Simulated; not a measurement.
Fluorite HgF2, treated with r²SCAN+rVV10 (PAW).

Settings: plane-wave cutoff 500 eV, 10×10×10 k mesh, gaussian smearing 0.02 eV, scalar-relativistic PAW data made under PBE.

Cell (relaxed at this level):

```
CELL_PARAMETERS angstrom
      0.00000     2.76034     2.76034
      2.76034     0.00000     2.76034
      2.76034     2.76034     0.00000
ATOMIC_POSITIONS crystal
  Hg 0.00000 0.00000 0.00000
  F  0.25000 0.25000 0.25000
  F  0.75000 0.75000 0.75000
```

Problem. Estimate the band gap that the calculation returns.

Solution. 
* **band gap**: 1.44 eV (on the SCF k mesh)

Spin–orbit coupling is not included.

The computed numbers hold no vibrational or temperature effects.

Computing time: about 11 core-seconds (a rough figure).
